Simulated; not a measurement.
Take ZrSe2 in the CdI2 type structure (space group P-3m1, No. 164; a = 3.662 Å, c = 5.842 Å; layered, stacked along the Cartesian z axis) as the base.

Computed with PBEsol-D3(BJ) (PAW; 420 eV plane waves; without spin-orbit coupling).

Before the change:

```
Quantity               Value
-------------------  -------
Lattice parameter a  3.662 Å
c/a ratio              1.595
```

Modification: hydrostatic tension (pressure −1 GPa).

Q: What does the calculation give for the lattice parameter a and c/a ratio after the change?

A: The lattice parameter a goes up by 0.023 Å, from 3.662 Å to 3.685 Å; the c/a ratio goes up by 0.008, from 1.595 to 1.603.

Load acts through the strain it causes; cell and atoms are relaxed under it. No phonon test of stability was made. The final runs are not spin-polarised. At this level both cells come out semimetallic, with overlapping bands, whereas real ZrSe2 is a semiconductor with a larger cell.
